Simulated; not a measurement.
## What biaxial strain −1.23 %, plane normal [001], relaxed out of plane does to HfO2

Take HfO2 (space group P4_2/nmc, No. 137; a = 3.568 Å, c = 5.167 Å) as the base. Axes: x, y, z lie along a, b, c of the conventional cell.

Modification: biaxial strain −1.23 %, plane normal [001], relaxed out of plane (Cartesian); in-plane vectors clamped, the third vector and the atoms free.

The values are results of PBEsol, PAW, 420 eV (spin-orbit coupling left out), earlier PAW set, not measurements. Γ-centred 9×9×7 mesh, Fermi–Dirac width 0.05 eV.

```csv
quantity,base,changed,shift
volume per atom,10.96 Å³,10.76 Å³,-0.20 Å³
space group,P4_2/nmc (No. 137),P4_2/nmc (No. 137),–
shortest interatomic distance,2.062 Å,2.049 Å,-0.013 Å
"pressure (mean of the normal stresses, compression positive)",0.0 kbar,50.5 kbar,+50.5 kbar
band gap,4.57 eV,4.54 eV,-0.03 eV
gap character,"indirect, A → Γ","indirect, A → Γ",–
smallest direct gap,4.65 eV,4.65 eV,0.00 eV
width of the top valence band,1.02 eV,1.10 eV,+0.086 eV
electron mass (principal values),"0.79, 0.80, 0.94 mₑ (at Γ)","0.77, 0.77, 1.0 mₑ (at Γ)",–
out-of-plane strain,–,+0.61 %,–
ratio −ε⊥/ε∥,–,0.49,–
mean in-plane stress (compression positive),–,+7.6 GPa,–
```

Final structure (turned so that z lies along the plane normal):

```
HfO2
1.0
    3.52365     0.00000     0.00000
    0.00000     3.52365     0.00000
    0.00000     0.00000     5.19807
Hf O
2 4
Cartesian
  0.00000   0.00000   0.00000
  1.76183   1.76183   2.59904
  0.00000   1.76183   1.04613
  0.00000   1.76183   3.64517
  1.76183   0.00000   1.55291
  1.76183   0.00000   4.15194
```

Cost of the whole job for the changed cell (relaxation, final SCF and bands): about 120 core-seconds (a rough figure).

Spin-orbit coupling, missing from the scalar runs, can matter with Hf. Effective masses come from finite differences of ±0.01 Å⁻¹. Whether these cells are dynamically stable was not tested. This is not the structure that HfO2 has at room temperature and ambient pressure.
